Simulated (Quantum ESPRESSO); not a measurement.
Density of states of a (001) slab of Sb (cut from a parent of space group no. 166; 6 atoms in the cell).

```xyz
6
Lattice="4.3506 0.0000 0.0000 -2.1753 3.7678 0.0000 0.0000 0.0000 23.9943" Properties=species:S:1:pos:R:3 pbc="T T T"
Sb     0.0000     0.0000     9.3346
Sb     2.1753     1.2559     7.0000
Sb     2.1753     1.2559    13.1644
Sb     0.0000     2.5118    10.8299
Sb     0.0000     2.5118    16.9943
Sb     0.0000     0.0000    14.6597
```

Method: LDA (PZ), PSlibrary ultrasoft (LDA) pseudopotentials (plane waves; Quantum ESPRESSO).

SCF settings: ecutwfc = 30 Ry; ecutrho = 180 Ry; occupations = smearing; smearing = mp; degauss = 0.019992 Ry; mixing_mode = local-TF; potentials = {Sb: Sb.pz-n-rrkjus_psl.1.0.0.UPF}; K_POINTS = automatic 7 7 1 0 0 0; conv_thr = 1e-10 Ry; mixing_beta = 0.2. Keys of the DOS step: nscf.calculation = nscf; nscf.verbosity = high; nscf.occupations = tetrahedra_lin; nscf.nbnd = 24; nscf.startingwfc = random; nscf.diago_thr_init = 1e-06; nscf.diagonalization = cg; nscf.K_POINTS = automatic 14 14 1 0 0 0; dos.x.fildos = dos.dat; dos.x.Emin = -15 eV; dos.x.Emax = 30 eV; dos.x.DeltaE = 0.1 eV.

The starting cell comes from a database of computed structures (which also holds hypothetical and non-ambient phases and stackings), without a prior relaxation at this level. The slab is cut from that crystal, and its faces are unrelaxed. The cut runs through the bilayers of Sb, not between them: the outermost atoms on both faces have lost their three short bonds, so the states around zero aren't those of a naturally cleaved film. The run is without spin polarisation. Its lattice was rescaled in the plane by a random factor within 2.5 % of one. Spin-orbit coupling is off.

Total DOS (both spins), as means of the tabulated values in each energy bin; the zero is the program's Fermi level or highest filled level, and the curve is cut to this window:

```
E (eV)  states/eV/cell
------  --------------
-7.80             2.28
-7.40             1.83
-7.00             0.54
-6.60             0.45
-6.20             0.41
-5.80             0.35
-5.40             0.00
-5.00             0.00
-4.60             2.22
-4.20             2.27
-3.80             1.54
-3.40             3.38
-3.00             5.99
-2.60             4.49
-2.20             3.45
-1.80             3.75
-1.40             2.76
-1.00             3.90
-0.60             7.24
-0.20             4.31
0.20              4.65
0.60              5.74
1.00              3.43
1.40              0.06
1.80              3.61
```

Around zero the curve holds about 4.1 states/eV/cell.
